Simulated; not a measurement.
Starting structure for CO on the 1x1 (100) surface of monoclinic ZrO2 (cut with top plane 2 O), one in a 1x1 cell, started at the site 'top O'.

Host crystal: monoclinic ZrO2, with a band gap (PBE, scalar-relativistic without spin-orbit coupling).

```xyz
26
Lattice="5.2418 0.0000 0.0000 0.0000 5.3788 0.0000 0.0000 0.0000 29.0000" Properties=species:S:1:pos:R:3 pbc="T T T"
O      1.0287     4.6930     9.7952
O      1.5922     2.0036     9.7952
Zr     0.3851     0.8845    10.8571
Zr     2.2357     3.5739    10.8571
O      3.8845     4.8514    11.6201
O      3.9781     2.1620    11.6201
O      1.2717     2.3532    12.3069
O      1.3492     5.0426    12.3069
Zr     2.9062     0.9371    13.0821
Zr     4.9565     3.6265    13.0821
O      3.4997     2.6974    14.1411
O      4.3629     5.3869    14.1411
O      0.8788     3.6274    14.8589
O      1.7420     0.9380    14.8589
Zr     0.2853     0.0089    15.9179
Zr     2.3356     2.6983    15.9179
O      3.8926     3.9717    16.6931
O      3.9701     1.2823    16.6931
O      1.2636     1.4734    17.3799
O      1.3573     4.1628    17.3799
Zr     3.0060     0.0615    18.1429
Zr     4.8566     2.7509    18.1429
O      3.6495     1.6319    19.2048
O      4.2131     4.3213    19.2048
C      3.6495     1.6319    20.9648
O      3.6495     1.6319    22.1148
```

These are PBE (plane waves to 420 eV, PAW) values and carry that method's errors.

Model: 26-atom slab, 9.4 Å thick at the start under the adsorbate (thin: gaps and levels are the slab's own), 4x4x1 mesh, Fermi-Dirac 0.01 eV, dipole correction, 12 atoms held, the rest relaxed; no symmetry held; no spin, no spin-orbit, no U, no dispersion correction. Held atoms (counted from 1): 1, 2, 3, 4, 5, 6, 7, 8, 9, 10, 11, 12.

### Question
Which atoms move most when this structure relaxes, how far, and what energy is gained?

### Answer
the energy falls by 3.47 eV. At the end it is bonded to Zr. In PBE it is, or lies within 0.03 eV of, the lowest of the starts that converged. Moves over a fifth of the largest (Å, atoms counted from 1):

```
atom    Δx    Δy     Δz
----  ----  ----  -----
O26   2.84  0.98  -0.63
C25   2.52  0.97  -0.56
```

Path of the relaxation:

| step | E − E_final (eV) | largest force component (eV/Å) |
|---|---|---|
| 1 | 3.473 | 7.410 |
| 5 | 0.744 | 1.557 |
| 10 | 0.414 | 0.642 |
| 14 | 0.377 | 0.074 |
| 18 | 0.288 | 0.123 |
| 22 | 0.072 | 0.384 |
| 27 | 0.005 | 0.653 |
| 32 | 0.000 | 0.014 |
